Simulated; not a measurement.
DFT, PBE, plane waves, the program's default PAW files: fluorite CoSi2, atoms displaced (Co4Si8), 12 atoms. Basis and mesh were picked for this test and aren't claimed converged.

Input:
```yaml
crystal:
  lattice:
    - [5.365, 0.0, 0.0]
    - [0.0, 5.365, 0.0]
    - [0.0, 0.0, 5.365]
  atoms:
    - { symbol: Co, position: [0.005757, 0.01005, 0.007825] }
    - { symbol: Co, position: [0.002897, 0.506959, 0.487407] }
    - { symbol: Co, position: [0.491009, 0.992032, 0.489658] }
    - { symbol: Co, position: [0.504394, 0.506121, 0.00185] }
    - { symbol: Si, position: [0.249229, 0.256235, 0.243137] }
    - { symbol: Si, position: [0.749227, 0.743756, 0.746448] }
    - { symbol: Si, position: [0.2532, 0.751218, 0.750022] }
    - { symbol: Si, position: [0.754986, 0.25658, 0.247501] }
    - { symbol: Si, position: [0.761725, 0.254862, 0.753852] }
    - { symbol: Si, position: [0.255559, 0.759795, 0.255174] }
    - { symbol: Si, position: [0.747351, 0.751966, 0.256889] }
    - { symbol: Si, position: [0.255516, 0.241596, 0.759231] }
kpoints:
  mp_grid: { grid: [6, 6, 6] }
hamiltonian:
  xc: pbe
  pseudopotentials: { kind: paw }
scf:
  occupations: { method: fermi_dirac, width: 0.1 }
  mixing: { algorithm: anderson }
output:
  forces: true
```

```bash
OMP_NUM_THREADS=32 DFT_TIMINGS=1 dft run --backend cpu --threads 32 --max-ram 200GiB --events-out run.ndjson --runs-dir run.runs --progress --plain run.yaml
```

The program reports k-points after symmetry: 112, bands at the start: 62, electrons: 100, plane waves at Γ: 2969, cutoff (eV): 420, FFT grid: 36×36×36, symmetry operations: 1.

Machine: one whole node, Arm Neoverse V2, 96 cores on 1 socket, no SMT, 1 L3 cache group.

On 32 threads this takes 4.6 s. Times are wall-clock medians of two to five runs, from launch to exit, with nothing else on the machine. Unless noted, each process is bound to its own block of adjacent cores. The times hold for this build (release build for Arm (Neoverse V2), one process with threads). Scratch files lie in a memory file system.

### Question
Speed this job up; the result has to stay within 1.0 meV/atom in energy, 10 meV/Å in forces (largest component). Keep to 32 cores.

### Answer
This is not unique; one that fits is going from scf.mixing.algorithm = anderson to scf.mixing.algorithm = auto (default), one of the fastest among the values tried that keep the result.

```diff
-  mixing: { algorithm: anderson }
```

Time: 4.6 s to 3.5 s (1.3× as fast). The largest move is in band solves (diag): 3.6 s to 2.7 s. The band solves carry the change: the iterations make 152652 against 114289 applications of H to a band, at 0.024 against 0.024 ms of diag time each. What the program resolved moves too: family of the mixer from Anderson to MSR1. SCF iterations go from 13 to 9; applications of H to a band go from 154050 to 115686. These two results differ by: energy under 0.001 meV/atom, forces (largest component) 0.048 meV/Å. Others tried: scf.mixing.ndim = 16, scf.mixing.algorithm = auto (default) (3.5 s); scf.mixing.ndim = 4, scf.mixing.algorithm = auto (default) (3.5 s); scf.mixing.preconditioner = ldos, scf.mixing.algorithm = auto (default) (3.7 s); scf.mixing.preconditioner = local_kerker, scf.mixing.algorithm = auto (default) (4.0 s); scf.mixing.preconditioner = kerker, scf.mixing.algorithm = broyden, scf.mixing.q_tf = 0.5 1/Å (4.2 s); scf.mixing.preconditioner = none, scf.mixing.algorithm = broyden (4.2 s); scf.mixing.preconditioner = kerker, scf.mixing.algorithm = broyden, scf.mixing.q_tf = 1.5 1/Å (4.3 s); scf.mixing.preconditioner = none, scf.mixing.algorithm = auto (default) (4.4 s); scf.mixing.algorithm = broyden, scf.mixing.beta = 0.7 (4.6 s); scf.mixing.preconditioner = kerker, scf.mixing.algorithm = auto (default) (4.6 s); scf.mixing.algorithm = broyden, scf.mixing.beta = 0.3 (4.6 s); scf.mixing.algorithm = msr1 (4.7 s); scf.mixing.algorithm = broyden, scf.mixing.beta = 1 (4.7 s); scf.mixing.preconditioner = kerker_dos, scf.mixing.algorithm = auto (default) (4.8 s); scf.mixing.preconditioner = kerker, scf.mixing.algorithm = broyden (4.9 s); scf.mixing.algorithm = broyden (4.9 s); scf.mixing.ndim = 16, scf.mixing.algorithm = anderson (4.9 s); scf.mixing.algorithm = broyden, scf.mixing.beta = 0.1 (5.7 s); scf.mixing.ndim = 4, scf.mixing.algorithm = anderson (7.4 s). 1 further setting of this study gave no repeated timing (cut by our limit, run once, or disturbed).
